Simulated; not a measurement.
**The (111) surface of fcc Ir in its 1x1 cell, outermost plane spacing 2.23 Å in the ideal cut**

Level of theory: PBE (plane waves to 420 eV, PAW).

Model: 8-atom slab, 15.6 Å thick at the start, 16x16x1 mesh, Fermi-Dirac 0.1 eV, dipole correction, all atoms relaxed; symmetry of the start imposed; no spin, no spin-orbit, no U.

The surface energy (mean of both faces) is 2.28 J/m², the surface energy before relaxation is 2.32 J/m² and the work function of the top face is 5.50 eV. The energy released by relaxation comes out as 0.026 eV. The cost comes out as around 80 core-seconds (rough).
